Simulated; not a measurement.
```
CELL_PARAMETERS angstrom
      3.79704     3.69041     4.59401
     -3.80309     3.79401    -4.68173
     -3.69624     3.69628     4.49995
ATOMIC_POSITIONS crystal
  Ti 0.50010 0.45452 0.53135
  Al 0.49968 0.95755 0.06499
  Al 0.98289 0.44271 0.05235
  Al 0.01759 0.95966 0.53495
  Bi 0.98075 0.38655 0.58159
  Bi 0.02116 0.90607 0.05843
  Ba 0.49942 0.47325 0.02352
  Bi 0.50330 0.90397 0.56821
  O  0.24965 0.50510 0.75743
  O  0.24625 0.00109 0.24207
  O  0.76413 0.52357 0.23022
  O  0.74584 0.00404 0.74996
  O  0.23591 0.25956 0.49365
  O  0.25416 0.75708 0.99557
  O  0.75307 0.25591 0.98809
  O  0.74876 0.75504 0.50954
  O  0.49905 0.25641 0.71797
  O  0.50112 0.76363 0.26251
  O  0.96932 0.26189 0.27323
  O  0.02786 0.79200 0.74477
```

Values marked by level come from PBE (plane waves to 420 eV, PAW); PBE with spin-orbit coupling (plane waves to 420 eV, PAW); HSE06 (plane waves to 420 eV, PAW). Geometries and values that name no level are of the first. Values not marked SOC have no spin–orbit coupling; the runs are not spin-polarised. Its k-point mesh 4×4×4, Fermi–Dirac width 0.01 eV. HSE06 ran on meshes of its own (3×3×3); its edges and gaps are taken over the mesh and over extra points off it, mostly where PBE has its edges.

Question: Give the composition and order of this alloy cell, and its volume, bond lengths and gap.

Answer: A 20-atom cell of (Ba,Bi)(Ti,Al)O3 started in the tetragonal polar perovskite structure, site fractions Ba 0.250, Bi 0.750, Ti 0.250, Al 0.750, short-range order -0.33 in the first shell of the mixed sites (0 is random, a negative value favours unlike neighbours), space group P1 at the end.
```
Quantity                                                                                                                                                                                                                      Result
--------------------------------------------------  --------------------------------------------------------------------------------------------------------------------------------------------------------------------------------
volume per atom                                                                                                                                                                                                             12.87 Å³
Al–O bonds                                                                                                                                                                              1.902 Å on average, from 1.788 to 2.055 (15)
Bi–O bonds                                                                                                                                                                              2.380 Å on average, from 2.245 to 2.596 (15)
Ba–O bonds                                                                                                                                                                              2.902 Å on average, from 2.709 to 3.215 (12)
O–Ti bonds                                                                                                                                                                               2.048 Å on average, from 1.765 to 2.665 (6)
check of the structure type                         not passed: over a tenth of the atoms count other neighbours than the ideal type within 1.2 times their shortest bond (scaled by covalent radii), so no mixing enthalpy is given
PBE gap over the mesh and listed points off it                                                                                                                                                                               2.57 eV
HSE06 gap (3×3×3 mesh)                                                                                                                                                                                                       3.85 eV
PBE+SOC gap over the mesh and listed points off it                                                                                                                                                                           2.41 eV
```
